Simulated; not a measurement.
Relaxation of the outer planes of the (0001) surface of hexagonal MoN in its 1x1 cell (a four-layer stacking with all Mo directly above one another, alternately in trigonal prisms and octahedra of N, not the ordered δ-MoN with its in-plane doubled cell; cut with top plane Mo, bottom plane Mo), outermost plane spacing 1.38 Å in the ideal cut (one of several cuts of this face), with 1 Mo a cell over the bulk's ratio.

All values below come from PBE (plane waves to 420 eV, PAW).

Slab: 9 atoms, Mo5N4, 11.4 Å thick at the start; k 15x15x1, smearing 0.1 eV, dipole-corrected; all atoms relaxed; held to the start's symmetry, so lower structures may exist; no spin, no spin-orbit, no U.

| plane | atoms | bulk spacing to the next (Å) | relaxed spacing (Å) | change (%) | rumpling (Å) |
|---|---|---|---|---|---|
| 1 | Mo | 1.376 | (withheld) | (withheld) | 0.00 |
| 2 | N | 1.474 | 1.461 | -0.9 | 0.00 |

Complete the blanks.


- 1, relaxed spacing (Å): 1.325
- 1, change (%): -3.7
